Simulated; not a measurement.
Take KBr in the rock salt structure (space group Fm-3m, No. 225) as the base.

```yaml
crystal:
  lattice:
    - [0.00000, 3.27453, 3.27453]
    - [3.27453, 0.00000, 3.27453]
    - [3.27453, 3.27453, 0.00000]
  atoms:
    - { symbol: K, position: [0.00000, 0.00000, 0.00000] }
    - { symbol: Br, position: [0.50000, 0.50000, 0.50000] }
```

Cartesian axes are those of the cell as printed.

Method: PBEsol/PAW, no spin-orbit coupling.

Base values:

- Valence-band top at Γ = 0.00, 0.00, 0.00 eV
- Band gap = 4.34 eV
- Pressure = 0.01 GPa

Perturbation: tensor shear ε_xy = +0.29 % (engineering shear γ = 0.0058), atoms relaxed at fixed cell.

Problem. How does this affect the energy relative to the base?

Solution. The energy stays essentially unchanged.

Problem. Predict the new valence-band top at Γ.

Solution. The valence-band top at Γ (three highest levels, from the VBM) goes from 0.00, 0.00, 0.00 eV to 0.00, -0.01, -0.01 eV.

Problem. Predict the new band gap.

Solution. The band gap is nearly the same (4.34 eV against 4.33 eV).

Problem. What does the calculation give for the pressure after the change?

Solution. The pressure (mean of the normal stresses, compression positive) remains 0.01 GPa.

The cells carry an imposed strain or load. No phonon test of stability was made.
